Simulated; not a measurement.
Consider the following.

```yaml
crystal:
  lattice:
    - [3.47652, 0.00000, 0.00000]
    - [-1.73826, 3.07220, 0.00000]
    - [0.00000, 0.00000, 5.57685]
  atoms:
    - { symbol: Hf, position: [0.00000, 0.00000, 0.00000] }
    - { symbol: S, position: [0.66834, 0.33669, 0.26465] }
    - { symbol: S, position: [0.33166, 0.66331, 0.73535] }
```

No spin polarisation.

Computed with PBEsol-D3(BJ) (plane waves to 420 eV, PAW, scalar-relativistic without spin-orbit coupling). Settings: 11×11×6 k-points, 0.05 eV Fermi–Dirac smearing.

Task: Predict the pressure (mean of the normal stresses, compression positive).

Result: 1.35 GPa.

Task: What is the computed valence-band top at Γ (three highest levels, from the VBM)?

Result: 0.00, -0.16, -0.30 eV.

Task: What gap character does the calculation give?

Result: Indirect, Γ → M₂ of the strained C2/m cell, at k = (0, −0.5, 0.5) in reciprocal-lattice units (an L point of the unstrained hexagonal cell).

Spin-orbit coupling, missing from the scalar runs, can matter with Hf. The cells carry an imposed strain or load. Stability against distortions was not tested. The cell was made from HfS₂ in the CdI2 type structure (space group P-3m1, No. 164; layered, stacked along the Cartesian z axis) by this change: uniaxial strain ε_xx = −2.00 %. A zero or small gap of HfS2 under uniaxial strain ε_xx = −2.00 % can be the functional's error rather than a property of the material.

The program is a code for electronic structure.
